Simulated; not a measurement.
Abridged output:

```
Relaxation: its limit of steps is 50 (relax.max_steps)
Pseudopotential: K, paw, valence charge 9
Crystal: 1 atoms, lattice volume = 73.568 Å³
Basis set: ecut = 420 eV, 1449 PW (Γ), exchange–correlation on 64×64×64 points (8 copies of the dense FFT grid, shifted against one another)
Bands: 9, of which v1, the nominal top of the filled ones, is band 5 counted from 1 (4 counted from 0)
Symmetry: 16 space group operations
k-points: 480 of 5832
Functional: x = pbe(κ = 0.804, μ = 0.2195149727645171), c = pbe(β = 0.06672455060314922)
SCF iter   1: F=—  HF=-1537.796879 eV  |F-HF|=—  |Δ(HF+E_count)|=         —  Δρ=3.09e-4  dr2=3.58e-5  ethr=1.77e-3  ⟨swp⟩=5.1  Hψ=31601  notcnv=0
SCF iter   2: F=—  HF=-1537.796709 eV  |F-HF|=—  |Δ(HF+E_count)|=   1.70e-4  Δρ=2.45e-4  dr2=4.41e-5  ethr=3.98e-7  ⟨swp⟩=2.3  Hψ=10770  notcnv=0
SCF 1 converged in 9 iterations: F = -1537.796795 eV  dr2 = 3.85e-13
relax step   1: F+E_penalty+E_count = -1537.79679487 eV  Δ(F+E_penalty+E_count) = +0.000e0 eV  max|allowed force component| = 0.000e0 eV/Å  Δτ_max = 0.0000 Å  (9 SCF iters, accepted)
SCF converged after 9 iterations
Free energy (F): -1537.796795 eV
Internal energy: -1537.771209 eV  (E = F + TS)
E sigma→0 (E₀):  -1537.784002 eV
Entropy (-TS):   -0.025585 eV (-25.585 meV/atom)
Fermi energy:    1.763004 eV
--- Forces (eV/Å), atoms counted from 1 ---
  atom   1  K      0.00000000     0.00000000     0.00000000
--- Stress (GPa, compression-positive) ---
        0.016946      -0.000000      -0.000000
       -0.000000       0.016946       0.000000
       -0.000000       0.000000       0.020168
  P = ⅓ Tr σ = 0.0180 GPa (0.180 kbar)
--- Relaxed structure (1 steps of the walk, 1 accepted, 0 SCFs on fresh bases) ---
  atoms:
    - { symbol: K, position: [0.0, 0.0, 0.0] }
```

Question: What was computed, and what are the main results?

Answer: K, 1 atom in the cell, with PBE (PAW, scalar-relativistic without spin-orbit coupling). The last SCF converged to F = -1537.796795 eV, or -1537.7968 eV per atom, at a pressure of 0.02 GPa. The total energy compares only with runs of the same code, potentials and settings.

The cells carry an imposed strain or load. Whether these cells are dynamically stable was not tested. The cell was made from K in the bcc (W type) structure (space group Im-3m, No. 229) by this change: uniaxial strain ε_zz = −0.50 %.

Keys are those of the program.
